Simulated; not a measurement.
Response to strain in ZnCu2GeS4

The reference is ZnCu2GeS4 (space group I-4, No. 82; a = 5.267 Å, c = 10.485 Å). Axes: x, y, z lie along a, b, c of the conventional cell.

Strains are applied to the cell and any free atomic positions relax; under biaxial strain the out-of-plane vector relaxes too.

Levels (PAW, earlier PAW set): PBEsol (420 eV, no spin-orbit coupling); HSE06 (420 eV, no spin-orbit coupling); PBEsol+SOC (420 eV, noncollinear with spin-orbit coupling).

Band gaps by level, all at the geometries relaxed with PBEsol:

```csv
case,PBEsol,HSE06,PBEsol+SOC
base,0.60 eV,1.84 eV,0.60 eV
"biaxial strain −0.55 %, plane normal [001], relaxed out of plane",0.63 eV,?,0.62 eV
isotropic strain −5.75 %,1.29 eV,?,1.29 eV
```

Task: What belongs in the blanks?

Result: 
- biaxial strain −0.55 %, plane normal [001], relaxed out of plane, HSE06: 1.87 eV
- isotropic strain −5.75 %, HSE06: 2.46 eV

Single points use the geometry relaxed with PBEsol. HSE06 gaps are upper bounds (no full band path). The spin-orbit shifts are approximate. Whether these cells are dynamically stable was not tested. The runs without spin-orbit coupling are not spin-polarised.
